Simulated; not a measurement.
**A computed series for AlAs: alloy series**

Consider AlAs in the zinc blende structure (space group F-43m, No. 216; a = 5.6747 Å).

The other end (x = 1) is GaAs in the zinc blende structure (space group F-43m, No. 216): 22.65 Å³/atom, gap 0.42 eV.

Ga replaces a fraction x of Al; each row is one arrangement (x, atoms in the cell, starting space group or random), fully relaxed.

Computed with PBEsol, scalar-relativistic without spin-orbit coupling.

Notes on the quantities. gap character: in this cell's own zone, which can be folded.

| change | gap character | band gap |
|---|---|---|
| base | – | 1.34 eV |
| x(Ga) = 0.25, 8 atoms, Amm2 | direct at Γ | 1.07 eV |
| x(Ga) = 0.25, 8 atoms, P-4m2 | indirect, Γ → M | 1.33 eV |
| x(Ga) = 0.25, 8 atoms, P-43m | indirect, Γ → R | 1.06 eV |
| x(Ga) = 0.667, 6 atoms, Imm2 | direct at Γ | ? |
| x(Ga) = 0.75, 8 atoms, Amm2 | direct at Γ | 0.64 eV |

Task: Fill in the withheld entries from the trend.

Result: 
- x(Ga) = 0.667, 6 atoms, Imm2, band gap: 0.89 eV

Each cell is one ordered arrangement of few atoms, which overstates ordering effects compared with a random alloy. Whether these cells are dynamically stable was not tested. k-point labels follow each cell's own Brillouin zone.
